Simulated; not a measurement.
Worked sum: energy of configuration A over configuration B

Subject: the energy of configuration A over configuration B. The value is E(A) − E(B).

A: a layer of C (graphite, P6₃/mmc), 33 atoms, hexagonal cell of 9.86 Å (84.2 Å²), symmetry P3m1 within 0.02 Å, 2.0 Å thick under 16 Å of vacuum, in-plane vectors held at the crystal's; planes from bottom to top: C32 | Ru, its two faces unlike (dipole correction applied); added, foreign or displaced atoms, above the top plane: Ru bound to 4 C at 2.01–2.41 Å; spin state with PBE: net moment 2.0 μB a cell.

B: a layer of C (graphite, P6₃/mmc), 33 atoms, hexagonal cell of 9.86 Å (84.2 Å²), symmetry P6mm within 0.02 Å, 1.7 Å thick under 16 Å of vacuum, in-plane vectors held at the crystal's; planes from bottom to top: C32 | Ru, its two faces unlike (dipole correction applied); added, foreign or displaced atoms, above the top plane: Ru bound to 6 C at 2.25 Å; spin state with PBE: net moment 1.6 μB a cell.

Method: PAW, neutral cells at 0 K with nuclei at rest, on structures from PBE+D3(BJ). The program runs with its default PAW set. Other levels take these structures. The lattices are those relaxed with PBE+D3(BJ), so at other levels the solids can be strained. Larger cells are relaxed from a start prepared with the learned potential CHGNet, on a coarser mesh till forces fall under 0.03 eV/Å, which some starts already meet. Spin states are those reached from the starting moments, not proven ground states. The state moves with the level: A has a net moment of 2.2 μB with r2SCAN+D4 and 2.0 μB with PBE.

Total energies of the cells in eV, at zero smearing width. They compare only within one column; the weights balance every element.

```json
[
 {"cell": "A: C(0001) layer with Ru", "atoms": "33", "weight": "+1", "r2SCAN+D4": "-13938.74094"},
 {"cell": "B: C(0001) layer with Ru", "atoms": "33", "weight": "−1", "r2SCAN+D4": "-13939.72822"}
]
```

r2SCAN+D4: (-13938.74094) − (-13939.72822) = 0.987 eV.

What follows from the r2SCAN+D4 value: A has Ru atop one C, a high-symmetry site that was not tested for being a local minimum; it may be a saddle or a maximum for sliding over the sheet. If it is a minimum, then with equal degeneracies and no entropy terms, the ratio of A to B in equilibrium is exp(−ΔE/k_BT) with ΔE = 0.987 eV: 2.6×10^-17 at 300 K and 1.1×10^-5 at 1000 K.
